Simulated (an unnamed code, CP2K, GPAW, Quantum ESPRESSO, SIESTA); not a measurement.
# One structure in several programs: the (001) slab of NaCl (cut from a parent of space group no. 225; 8 atoms in the cell)

Self-consistent single point, at a second geometry (lattice scaled in the plane by 0.98). First geometry:

```yaml
crystal:
  lattice:
    - [3.86645, 0.00000, 0.00000]
    - [-3.86645, 3.86645, 0.00000]
    - [0.00000, 0.00000, 20.38220]
  atoms:
    - { symbol: Cl, position: [0.00000, 0.50000, 0.43146] }
    - { symbol: Cl, position: [0.00000, 0.00000, 0.29437] }
    - { symbol: Cl, position: [0.00000, 0.50000, 0.70562] }
    - { symbol: Cl, position: [0.00000, 0.00000, 0.56854] }
    - { symbol: Na, position: [0.00000, 0.00000, 0.43146] }
    - { symbol: Na, position: [0.00000, 0.50000, 0.29437] }
    - { symbol: Na, position: [0.00000, 0.00000, 0.70562] }
    - { symbol: Na, position: [0.00000, 0.50000, 0.56854] }
```

Shared settings, as the unnamed code writes them: kpoints.mp_grid.grid = 6 6 1; scf.occupations.method = fermi_dirac; scf.occupations.width = 0.1 eV. Potentials and cutoffs stand in the table.

```csv
code,model,ΔF from the first geometry (meV/atom),largest force (eV/Å),gap on the mesh (eV),cutoff
CP2K,"PBE, GPW, DZVP-MOLOPT-SR-GTH basis, GTH-PBE potentials (GTH_POTENTIALS)",20.5,0.349,5.284,grid 950 Ry
Quantum ESPRESSO,"PBE, GBRV 1.5 ultrasoft (PBE) pseudopotentials",19.8,0.299,5.146,40 Ry
unnamed code,"PBE, PAW files",18.8,0.294,5.147,420 eV
SIESTA,"GGA PBE, numerical atomic orbitals DZP, PseudoDojo PBE standard norm-conserving potentials (rewritten from UPF to PSML)",15.0,0.280,5.449,grid 300 Ry
GPAW,"PBE, GPAW PAW datasets PBE (gpaw-data 1.0.1)",18.7,0.288,–,800 eV
```

Size of the force on each atom (eV/Å): Sizes of forces hide their directions.

```csv
code,Cl1,Cl2,Cl3,Cl4,Na5,Na6,Na7,Na8
CP2K,0.006,0.283,0.283,0.006,0.349,0.093,0.094,0.347
Quantum ESPRESSO,0.006,0.299,0.299,0.006,0.008,0.047,0.047,0.008
unnamed code,0.006,0.294,0.294,0.006,0.008,0.054,0.054,0.008
SIESTA,0.005,0.280,0.280,0.005,0.023,0.069,0.069,0.023
GPAW,0.005,0.288,0.288,0.005,0.008,0.053,0.053,0.008
```

A dash marks a value that a program does not give, or that is left out as unsure.

No gap is tabulated for GPAW: it is not read from that output, or partly filled or unconverged empty levels leave it unsure.

Gaps are read on the mesh.

On the unnamed code's run: spin polarisation is off, though cut faces can carry moments; a gap of a slab can lie between surface states.

The spread over the programs that give each value: ΔF from the first geometry within 5.5 meV/atom; largest force within 0.069 eV/Å (its upper end is CP2K's force on Na5, a likely grid artefact); gap on the mesh within 0.303 eV.

CP2K and SIESTA use small atom-centred bases, whose incompleteness enters pressures, forces and empty levels differently from a plane-wave cutoff. In the gap, CP2K (by 0.137) and SIESTA (by 0.302) lie more than 0.12 eV from the median of the plane-wave programs. In the force vectors, CP2K (by 0.357) lies more than 0.08 eV/Å from the median of the plane-wave programs. This gap sits on the inner Na atoms, Na5 and Na8, where the other programs find almost no force. It is most likely an artefact of CP2K's real-space grid, which resolves the hard Na potential (9 valence electrons) poorly for atoms that lie between grid points, and not an effect of the small basis. CP2K's largest force is therefore not to be trusted here, while its forces on Cl agree with the others.

The starting cell comes from a database of computed structures (which also holds hypothetical and non-ambient phases and stackings), without a prior relaxation at this level. The slab is cut from that crystal, and its faces are unrelaxed. Its lattice was rescaled in the plane by a random factor within 2.5 % of one. For this run, on top of that: lattice scaled in the plane by 0.98.

Keys are those of the unnamed code.
